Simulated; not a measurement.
TiN, response to strain

Base system: TiN in the rock salt structure (space group Fm-3m, No. 225; a = 4.248 Å; relaxed with 0.1 eV smearing). Axes: x, y, z lie along the cube axes.

Strains are applied to the cell and any free atomic positions relax; under biaxial strain the out-of-plane vector relaxes too.

Computed with PBE/PAW, no SOC.

Notes on the quantities. energy relative to the base: free energy F; pressure: mean of the normal stresses, compression positive.

```json
[
 {"case": "base", "space group": "Fm-3m (No. 225)", "energy relative to the base": "0 meV/atom", "pressure": "0.0 GPa", "shortest interatomic distance": "2.124 Å"},
 {"case": "biaxial strain −4.72 %, plane normal [001], relaxed out of plane", "space group": "I4/mmm (No. 139)", "energy relative to the base": "+105 meV/atom", "pressure": "27.8 GPa", "shortest interatomic distance": "2.024 Å"},
 {"case": "biaxial strain −4.61 %, plane normal [001], relaxed out of plane", "space group": "I4/mmm (No. 139)", "energy relative to the base": "+99 meV/atom", "pressure": "27.0 GPa", "shortest interatomic distance": "2.026 Å"},
 {"case": "biaxial strain +1.20 %, plane normal [001], relaxed out of plane", "space group": "I4/mmm (No. 139)", "energy relative to the base": "+5.3 meV/atom", "pressure": "-4.8 GPa", "shortest interatomic distance": "2.113 Å"},
 {"case": "isotropic strain −3.83 %", "space group": "Fm-3m (No. 225)", "energy relative to the base": "+124 meV/atom", "pressure": "41.5 GPa", "shortest interatomic distance": "2.042 Å"},
 {"case": "isotropic strain −0.89 %", "space group": "Fm-3m (No. 225)", "energy relative to the base": "+6.1 meV/atom", "pressure": "7.8 GPa", "shortest interatomic distance": "2.105 Å"},
 {"case": "uniaxial strain ε_xx = +2.88 %", "space group": "I4/mmm (No. 139)", "energy relative to the base": "+13 meV/atom", "pressure": "-6.9 GPa", "shortest interatomic distance": "2.124 Å"},
 {"case": "uniaxial strain ε_zz = +2.01 %", "space group": "I4/mmm (No. 139)", "energy relative to the base": "+6.4 meV/atom", "pressure": "-5.0 GPa", "shortest interatomic distance": "2.124 Å"},
 {"case": "tensor shear ε_xz = +1.63 %", "space group": "Immm (No. 71)", "energy relative to the base": "+5.2 meV/atom", "pressure": "0.1 GPa", "shortest interatomic distance": "2.124 Å"},
 {"case": "tensor shear ε_xz = +0.22 %", "space group": "Immm (No. 71)", "energy relative to the base": "+0.1 meV/atom", "pressure": "0.0 GPa", "shortest interatomic distance": "2.124 Å"}
]
```

Stability against distortions was not tested. All final runs are without spin polarisation. An odd electron count without spin: TiN.
